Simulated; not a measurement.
Data:

```
Al2La
1.0
    0.00000     4.03025     4.03025
    4.03025     0.00000     4.03025
    4.03025     4.03025     0.00000
La Al
2 4
Direct
  0.00000   0.00000   0.00000
  0.25000   0.25000   0.25000
  0.62500   0.62500   0.62500
  0.12500   0.62500   0.62500
  0.62500   0.62500   0.12500
  0.62500   0.12500   0.62500
```

Method: PBEsol, DFPT electron-phonon coupling, linearised Boltzmann equation (plane waves, PAW, scalar-relativistic). Cell: relaxed with this functional, without spin-orbit coupling.

Problem. Predict λ, the logarithmic mean phonon energy and the superconducting Tc for μ* = 0.10 referred to 18.6 meV.

Solution. λ = 0.65, ħω_log = 14.5 meV, Tc 4.6 K from the anisotropic Eliashberg equations. μ* is a chosen number, and Tc is 5.6 K at 0.08 and 2.2 K at 0.16.

A metal at this level (no band gap). The phonons are harmonic. Spin-orbit coupling is left out. Halving the electron mesh (20x20x20) moves the coupling by up to 2 %, Tc by up to 4 %. Smearing 0.20 eV; phonons on a 3x3x3 q mesh, which this run doesn't test.

Computed structure with no diffraction record at hand here (it may be known, metastable or hypothetical): LaAl2 (Fd-3m).
